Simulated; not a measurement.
SiCl3 on the (111) surface of germanium (2x2 Ge adatom at T4; a constructed slab, bottom: 4 H on 4 bottom sites), one in a cell of 57 Å², started at the site 'over Ge at depth 1.5 Å'

These are PBE (plane waves to 420 eV, PAW) values and carry that method's errors.

Set-up: 41 atoms, 13.7 Å thick at the start with caps and adatoms under the adsorbate (thin: gaps and levels are the slab's own); mesh 3x3x1; 0.01 eV smearing; dipole correction on; 20 atoms held, the rest relaxed; no symmetry held; spin-polarised, ending with about 0.9 μB a cell, a value that depends on the mesh; orders that need a larger cell were not tried, no spin-orbit, no U, no dispersion correction. The slab shows no gap over 0.04 eV on its mesh. At the end it is bonded to Ge. In PBE this state lies 0.05 eV over the lowest of the starts that converged ('top Ge #2').

```json
{
  "energy of the end state, in which the adsorbate broke or entered a bond of the host, against SiCl4(g) − ½ Cl2(g)": "1.15 eV",
  "change of the step from the bottom to the top vacuum level, against the clean slab": "0.48 eV",
  "energy released by relaxation": "1.98 eV",
  "height of the binding atom over the mean of the host atoms within 0.3 Å of the top one": "0.506 Å",
  "largest move of a host atom": "2.37 Å",
  "caution": "the host itself rearranges in this cell, so the energy holds part of a reconstruction",
  "cost": "very roughly 2.9 core-hours"
}
```

A negative adsorption energy means that the adsorbate is more stable on the surface than in its reference.
